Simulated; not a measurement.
## LiCrO2, magnetic orders

Start from LiCrO₂ (space group R-3m, No. 166; a = 2.945 Å, c = 14.391 Å (hexagonal axes); ferromagnetic).

Each order is relaxed in cell and atoms; arrows give the starting signs on the magnetic atoms.

Method: PBE, PAW, 420 eV (no SOC), earlier PAW set.

Notes on the quantities. gap character: in this cell's own zone, which can be folded; energy relative to the base: σ→0; to 0.01 eV only: unlike meshes or grids.

| variant | band gap | gap character | energy relative to the base | volume per atom |
|---|---|---|---|---|
| base | 1.15 eV | – | 0 meV/atom | 9.01 Å³ |
| ↑↓ start, q = (1/2, 1/2, 1/2), 8 atoms | 1.41 eV | indirect, k = (0, 0.231, 0.231) in the run's primitive reciprocal basis → F | 0 meV/atom | 9.00 Å³ |
| ↑↓ start, q = (0, 1/2, 1/2), 8 atoms | 1.50 eV | direct at A | -26 meV/atom | 8.83 Å³ |
| ↑↓ start, q = (0, 0, 1/2), 8 atoms | ? | ? | -26 meV/atom | 8.83 Å³ |
| non-magnetic | zero | – | +0.20 eV/atom | 8.14 Å³ |

Complete the table.


- ↑↓ start, q = (0, 0, 1/2), 8 atoms, band gap: 1.57 eV
- ↑↓ start, q = (0, 0, 1/2), 8 atoms, gap character: direct at M₂

The magnetic state is the one reached from the starting moments; the real material's order can differ, and small cells can't hold many antiferromagnetic ones. Stability against distortions was not tested. No Hubbard U is applied, and correlation can decide whether such a compound is a metal. A gap here joins edges of opposite spin (a spin-flip gap). Spin-polarised in the final run: ↑↓ start, q = (1/2, 1/2, 1/2), 8 atoms, base, ↑↓ start, q = (0, 1/2, 1/2), 8 atoms and ↑↓ start, q = (0, 0, 1/2), 8 atoms; the other runs are not. Labels are those of the standard path for the cell's own space group.
